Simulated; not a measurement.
Structure of molten Si40P4O90 (periodic cell): The frame is taken from the liquid, at a set temperature of 3000 K (mean kinetic temperature of the stretch 2960 K), run with the CHGNet potential and a short-range wall. O atoms were pushed apart under 1.9 Å during the dynamics, to hinder bonds among them. The volume is set by the preparation, not predicted. It is a model cell: composition and starting density were chosen by hand, and all elements were melted together. Levels lie close to the Fermi energy in this frame, and no moments were tried. The stretch lasted under a few ps.

```xyz
134
Lattice="12.7203 0.0000 0.0000 0.0000 12.7203 0.0000 0.0000 0.0000 12.7203" Properties=species:S:1:pos:R:3 pbc="T T T"
Si    10.2894    12.7187     1.2996
Si     7.6363    11.4065     8.0179
Si     2.3027    11.4124     2.8359
Si     7.1050     1.0964    10.0971
Si     5.0673     3.2215     3.5877
Si     6.3256    10.9370    10.3798
Si     0.5194     0.0333     1.1118
Si     9.0959    12.3694     4.0537
Si     9.9884    12.6410     6.6570
Si     8.5390     8.0753     1.8848
Si     4.9362     4.6143     0.7110
Si     3.2974     1.7838     7.3266
Si     5.7949     2.3454     7.4431
Si     6.9064     5.9962     2.6623
Si     1.0227    10.1444    11.5816
Si     9.7596     9.0948     4.6953
Si     0.1087    11.3167     7.3434
Si     7.8652     3.5179     3.8190
Si     9.3262     4.0480     6.5797
Si     0.5952     1.9898    11.7693
Si     3.5918     7.0312     0.4098
Si    11.1138     6.4038     1.5085
Si     5.0698     6.0182     4.9067
Si     4.1490     1.1596     4.8479
Si     6.5783     0.3792     3.1593
Si     9.6454     8.0731    10.3654
Si     8.4122     2.2626     1.3157
Si    10.3533     6.5189     6.6036
Si     7.6773     5.8543     9.6398
Si     8.7065    10.0852    12.4443
Si    11.8828     8.9771     9.2664
Si     2.6939    10.7097     5.6843
Si     7.1374     3.6790    11.6828
Si     0.4606     4.2740    11.3806
Si     6.6568     5.4920     7.3118
Si     0.7272     1.1070     8.9694
Si     4.7411    11.8436     6.7240
Si    11.7295     6.1809     9.5712
Si    12.1877     7.4486     4.3020
Si     3.7123     9.7637    11.5780
P     10.6973     2.5033     8.3025
P      4.8696     9.9000     2.1137
P      0.7548     7.1593     0.0894
P      2.5532     7.7145     5.2091
O     10.8131     6.0164     8.3197
O      8.0625     5.2374     3.6031
O      7.4157     2.1305    11.2754
O      4.5282     3.4041     2.0375
O     11.6756    11.9644     6.3366
O      7.5137    12.4306     4.1907
O      9.3571    11.5259     0.3627
O      9.7060    10.7905     4.5385
O      9.5943     1.3589     0.5026
O     12.4284     2.4488     8.4385
O     12.0598     3.0352    11.6191
O      7.1016     7.2074     1.7427
O      3.8180     2.5107     4.4105
O      8.4944    12.4892     9.1369
O     10.8403     3.3456     7.0276
O     12.6593     7.6582     9.6637
O      2.3776    10.4587    10.8442
O      3.6763    10.6461     6.9489
O      9.7027     8.9645    11.7346
O      8.3941     5.3147     7.5809
O      6.4555     3.7317     6.9760
O      1.8519     3.4590    11.5658
O     11.7791    12.5330     1.9368
O     12.5510     9.9064    10.6564
O      0.2944     1.5465     0.5076
O     12.0099     6.7065     5.9833
O      7.2818    10.1068     8.8183
O      9.6287     7.8579     6.2699
O      5.5886     1.4679     3.3719
O      1.0741    10.7085     6.1361
O      3.9619     5.6001    12.5138
O      7.3339     1.3139     2.0656
O     10.6687     6.6616    10.7572
O      0.3590     5.9509    11.7842
O      8.0756     3.6586     0.3545
O      2.0713     7.6301     6.6509
O      2.7195     1.2763     5.8867
O      5.7057     6.0938     6.3074
O      4.5096     4.8606     3.9301
O     10.2996     9.0457     9.2792
O     10.0602     2.9088     9.4467
O      7.5062    10.7390    11.3315
O     11.3736     6.3205     3.2349
O      9.7971     7.2073     1.3056
O      5.6889    11.4060     2.1373
O      7.8197     4.5673    10.5965
O      9.4059     0.0127     2.6065
O      6.0965     6.2620     8.9186
O     12.2630    10.1409     8.1146
O      1.9748     2.0396     8.1571
O      8.9150     2.8754     2.8527
O      6.1826     5.2168     1.4320
O      6.2171    11.6549     7.2074
O      4.3023     7.6870     1.4481
O      6.0212     6.5386     3.9250
O      1.8266     0.1261     2.1041
O      2.5539    11.7712     4.4034
O      0.1652     5.0570     9.7389
O     11.2613     8.7848     4.2137
O     10.0231     1.1272     7.8653
O      1.9405     6.7946     0.9657
O      4.8725    10.1760    10.3280
O      4.1477     2.9072     7.9283
O      8.4806     3.5530     5.4029
O      4.7835    12.2087     5.0077
O      3.1627     8.1540    11.7357
O      0.8529    12.3321     8.7078
O      5.6195     3.8072    11.9650
O      8.1140     9.5218     1.1893
O      0.6289    11.4492     0.1343
O     11.1839     4.7781     0.9960
O      3.3279     6.5362     4.8297
O      8.6882     8.2337     3.7198
O      6.5342     1.9715     8.8694
O      9.8811     5.3533     5.6555
O     12.1973     7.6974     0.8593
O      1.0896     8.7764    12.4801
O      0.8347     0.6415    10.6676
O      5.5975     1.6085     6.0934
O      9.3026     0.6689     5.3396
O      5.8040    12.6031    10.3039
O      6.4599     3.5024     4.2205
O      2.9145     9.2156     4.8543
O      4.7104    10.0997     0.3622
O      8.1744     7.2693     9.8675
O      1.2730     7.2530     4.2491
O      3.3494    10.1851     2.5693
O      8.8115    11.3987     7.0203
O      0.9826    10.5936     2.3257
O      3.9944     0.3153     7.6410
```

Method: PBE, scalar-relativistic without spin-orbit coupling (plane waves to 420 eV, PAW). Sampling: the zone centre alone; Fermi-Dirac width 0.1 eV; no spin polarisation. One k-point is coarse where levels lie close to the Fermi energy, as here: forces can move by some tenths of an eV/Å on a denser mesh.

Q: What static pressure (without the ions' kinetic part) does the frame have on this sampling and cutoff?

A: 0.81 GPa

Q: Give the forces on the atoms.

A: 
```tsv
atom	Fx	Fy	Fz
Si1	-2.26	-0.78	-3.28
Si2	-0.80	2.23	2.75
Si3	-3.29	-0.62	-0.27
Si4	-0.70	-4.20	-2.48
Si5	-5.82	2.38	-2.25
Si6	-2.41	0.55	-3.90
Si7	0.07	-2.50	1.04
Si8	0.75	-3.28	4.08
Si9	0.99	-1.37	0.67
Si10	-1.35	-0.10	2.70
Si11	-0.44	-4.37	-0.27
Si12	-3.48	-3.83	-0.13
Si13	-2.34	2.73	2.59
Si14	-0.44	-2.29	3.23
Si15	-2.28	1.42	4.14
Si16	-0.99	-1.33	-0.19
Si17	2.43	2.63	-1.77
Si18	8.55	5.32	1.86
Si19	2.09	3.65	-2.46
Si20	1.65	-0.48	-2.97
Si21	-6.15	0.39	-7.22
Si22	3.02	-4.30	2.03
Si23	-8.70	-3.04	-1.90
Si24	2.30	-7.80	5.92
Si25	0.28	-4.79	-4.80
Si26	0.24	-3.90	1.69
Si27	2.22	1.18	-0.57
Si28	6.74	0.67	0.20
Si29	-3.77	-2.12	-1.83
Si30	-0.61	3.89	0.98
Si31	4.75	5.51	1.30
Si32	-4.08	-2.12	-2.10
Si33	1.72	-3.09	3.53
Si34	-1.48	3.56	-3.57
Si35	0.36	-5.43	4.63
Si36	2.54	6.35	-0.31
Si37	-0.05	3.66	0.22
Si38	2.81	1.18	1.63
Si39	1.40	-4.91	2.66
Si40	2.96	-1.94	0.46
P41	7.75	-4.97	-3.88
P42	0.42	2.79	-3.20
P43	-1.29	3.73	-0.18
P44	-7.14	2.24	3.05
O45	-2.34	0.69	-4.55
O46	-0.80	-0.82	-2.68
O47	0.26	-1.99	-0.84
O48	0.41	1.24	-4.33
O49	-3.45	2.10	1.68
O50	-1.18	-1.39	0.78
O51	1.93	-0.51	-0.42
O52	-1.03	-0.16	-0.27
O53	0.39	0.12	1.64
O54	-2.90	-3.23	1.25
O55	0.89	1.72	-1.20
O56	4.24	4.93	-1.52
O57	-1.23	7.80	-3.90
O58	-4.68	1.63	1.45
O59	-3.27	1.84	-1.71
O60	-0.66	-1.79	-2.05
O61	2.47	0.60	0.81
O62	0.44	-0.41	-0.49
O63	-1.92	0.49	0.14
O64	-1.86	-0.01	1.62
O65	1.18	4.69	1.29
O66	-2.03	-2.00	0.47
O67	-0.26	0.61	-1.62
O68	-3.61	-0.30	-3.41
O69	0.89	-1.89	1.90
O70	-1.68	1.65	-1.91
O71	-1.91	-0.51	3.32
O72	-1.74	4.50	-1.54
O73	-6.04	1.70	2.69
O74	1.51	0.73	1.39
O75	0.68	-1.75	1.02
O76	0.16	-0.79	-2.67
O77	-2.41	1.80	-0.26
O78	1.34	2.02	3.24
O79	-0.15	-1.84	1.01
O80	0.84	0.65	-0.46
O81	1.18	-0.56	-1.39
O82	-0.81	2.24	0.69
O83	0.33	-3.29	1.27
O84	-1.52	-0.52	-0.80
O85	-4.35	3.42	6.54
O86	3.92	-2.18	4.62
O87	1.86	2.20	-0.66
O88	-3.90	2.36	-0.23
O89	0.27	0.69	1.68
O90	1.06	3.21	-2.67
O91	0.52	0.06	0.34
O92	4.33	-3.31	-2.02
O93	-1.93	-4.74	2.64
O94	-3.46	-2.07	3.16
O95	0.67	-0.98	-2.18
O96	0.53	-0.47	0.65
O97	1.50	0.15	0.23
O98	4.94	3.70	6.97
O99	4.89	4.98	-4.14
O100	1.29	0.54	0.05
O101	-0.36	-0.13	0.16
O102	-0.74	-2.37	1.51
O103	1.26	0.54	0.09
O104	1.12	-1.04	-1.81
O105	0.37	-0.93	-0.27
O106	-0.32	-0.75	2.09
O107	5.19	1.88	-0.06
O108	-0.82	-3.44	-0.97
O109	-0.41	1.26	1.52
O110	3.36	-0.42	0.76
O111	-2.02	-5.69	-5.54
O112	-2.85	1.46	2.34
O113	1.03	-1.35	-1.10
O114	0.59	-0.86	-3.05
O115	0.24	3.78	0.47
O116	6.13	-1.60	-0.44
O117	0.64	1.40	-1.98
O118	0.15	0.05	-1.18
O119	-0.31	-1.88	1.50
O120	-0.54	-3.83	0.49
O121	-0.58	-2.25	0.13
O122	-0.65	5.12	1.16
O123	-0.56	-1.67	-2.21
O124	2.64	-0.70	0.39
O125	3.31	-0.38	0.31
O126	-4.08	-1.19	1.64
O127	0.68	-0.09	0.22
O128	-1.58	-0.20	-1.39
O129	3.57	4.15	1.70
O130	-2.77	1.94	-0.62
O131	1.77	-0.10	-1.00
O132	4.84	1.24	-3.29
O133	0.16	-0.48	1.28
O134	1.57	-1.59	0.69
```
(forces in eV/Å)
